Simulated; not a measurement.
Cl on the 1x1 (0001) surface of TiB2 (cut with top plane 2 B), one in a 1x1 cell, energies for each (8.0 Å²). Energies are against ½ Cl2(g), without zero-point or thermal terms; each row is named by its start.

The numbers are results of PBE (plane waves to 420 eV, PAW), not measurements.

Set-up: 12 atoms, 9.5 Å thick at the start under the adsorbate (thin: gaps and levels are the slab's own); mesh 10x10x1; 0.1 eV smearing; dipole correction on; 5 atoms held, the rest relaxed; each run with such symmetry as its start has; no spin, no spin-orbit, no U, no dispersion correction.

A negative adsorption energy means that the adsorbate is more stable on the surface than in its reference. Heights count from the host atoms within 0.3 Å of the top one.

| starting site | E_ads (eV) | height (Å) | nearest host atom (Å) | bonded to | Δ work function (eV) | lateral drift (Å) |
|---|---|---|---|---|---|---|
| top B | -0.95 | 1.83 | B 1.83 | B | -0.59 | 0.0 |
| over Ti at depth 1.5 Å (the adsorbate is not bonded to the surface) | 0.61 | 3.01 | B 3.49 | none within bonding distance | 1.62 | 0.0 |
| hollow beside B | -0.95 | 1.83 | B 1.83 | B | -0.59 | 0.9 |
